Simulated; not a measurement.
Partial pair distribution functions of a relaxed model of amorphous indium oxide (In₄₀O₆₀), broadened by 0.06 Å; density 6.50 g/cm³. These are PBE, scalar-relativistic without spin-orbit coupling (plane waves to 420 eV, PAW) values and carry that method's errors.

Preparation: random packing, a CHGNet melt and quench, and a DFT relaxation. O atoms were pushed apart under 1.9 Å during the dynamics, to hinder bonds among them. The hot cell started wider than the set density and was brought back towards it in steps. It is the lowest in DFT energy of 4 quenches. It is a model cell: composition and starting density were chosen by hand, and all elements were melted together. No dispersion term was used. Its density started from a set value of 6.18 and ended at 6.50 g/cm³. Cooling (nominally 180 K/ps over its main leg) ran many orders faster than in experiment, which tends to leave more defects and strain. One small periodic cell is one sample of the glass; other quenches scatter about these values. Volume and shape were free in the relaxation.

```json
[
 {"r (Å)": "1.85", "g In-O": "0.00", "g In-In": "0.00", "g O-O": "0.00"},
 {"r (Å)": "1.95", "g In-O": "0.35", "g In-In": "0.00", "g O-O": "0.00"},
 {"r (Å)": "2.05", "g In-O": "3.52", "g In-In": "0.00", "g O-O": "0.00"},
 {"r (Å)": "2.15", "g In-O": "7.62", "g In-In": "0.00", "g O-O": "0.00"},
 {"r (Å)": "2.25", "g In-O": "6.39", "g In-In": "0.00", "g O-O": "0.00"},
 {"r (Å)": "2.35", "g In-O": "2.68", "g In-In": "0.00", "g O-O": "0.00"},
 {"r (Å)": "2.45", "g In-O": "0.67", "g In-In": "0.00", "g O-O": "0.04"},
 {"r (Å)": "2.55", "g In-O": "0.13", "g In-In": "0.00", "g O-O": "0.11"},
 {"r (Å)": "2.65", "g In-O": "0.05", "g In-In": "0.00", "g O-O": "0.62"},
 {"r (Å)": "2.75", "g In-O": "0.18", "g In-In": "0.00", "g O-O": "1.57"},
 {"r (Å)": "2.85", "g In-O": "0.21", "g In-In": "0.01", "g O-O": "2.67"},
 {"r (Å)": "2.95", "g In-O": "0.16", "g In-In": "0.21", "g O-O": "2.86"},
 {"r (Å)": "3.05", "g In-O": "0.16", "g In-In": "0.82", "g O-O": "1.98"},
 {"r (Å)": "3.15", "g In-O": "0.22", "g In-In": "1.52", "g O-O": "1.88"},
 {"r (Å)": "3.25", "g In-O": "0.24", "g In-In": "2.03", "g O-O": "2.12"},
 {"r (Å)": "3.35", "g In-O": "0.22", "g In-In": "2.95", "g O-O": "1.71"},
 {"r (Å)": "3.45", "g In-O": "0.35", "g In-In": "2.73", "g O-O": "1.45"},
 {"r (Å)": "3.55", "g In-O": "0.48", "g In-In": "2.07", "g O-O": "1.02"},
 {"r (Å)": "3.65", "g In-O": "0.58", "g In-In": "2.37", "g O-O": "0.94"},
 {"r (Å)": "3.75", "g In-O": "0.57", "g In-In": "2.35", "g O-O": "0.98"},
 {"r (Å)": "3.85", "g In-O": "0.70", "g In-In": "2.40", "g O-O": "0.80"},
 {"r (Å)": "3.95", "g In-O": "0.98", "g In-In": "1.41", "g O-O": "0.78"},
 {"r (Å)": "4.05", "g In-O": "0.99", "g In-In": "0.96", "g O-O": "0.54"},
 {"r (Å)": "4.15", "g In-O": "1.19", "g In-In": "0.91", "g O-O": "0.64"},
 {"r (Å)": "4.25", "g In-O": "1.36", "g In-In": "0.66", "g O-O": "0.84"},
 {"r (Å)": "4.35", "g In-O": "1.40", "g In-In": "0.54", "g O-O": "0.99"},
 {"r (Å)": "4.45", "g In-O": "1.58", "g In-In": "0.44", "g O-O": "0.92"},
 {"r (Å)": "4.55", "g In-O": "1.48", "g In-In": "0.43", "g O-O": "0.81"},
 {"r (Å)": "4.65", "g In-O": "1.40", "g In-In": "0.44", "g O-O": "0.66"},
 {"r (Å)": "4.75", "g In-O": "1.50", "g In-In": "0.33", "g O-O": "0.47"},
 {"r (Å)": "4.85", "g In-O": "1.50", "g In-In": "0.33", "g O-O": "0.44"},
 {"r (Å)": "4.95", "g In-O": "1.50", "g In-In": "0.52", "g O-O": "0.65"},
 {"r (Å)": "5.05", "g In-O": "1.37", "g In-In": "0.61", "g O-O": "0.56"},
 {"r (Å)": "5.15", "g In-O": "1.26", "g In-In": "0.68", "g O-O": "0.72"},
 {"r (Å)": "5.25", "g In-O": "0.97", "g In-In": "0.70", "g O-O": "0.96"},
 {"r (Å)": "5.35", "g In-O": "1.01", "g In-In": "0.72", "g O-O": "1.18"},
 {"r (Å)": "5.45", "g In-O": "0.92", "g In-In": "0.83", "g O-O": "1.34"},
 {"r (Å)": "5.55", "g In-O": "0.83", "g In-In": "0.76", "g O-O": "1.34"}
]
```

Within 2.60 Å each In has 5.50 O neighbours on average.
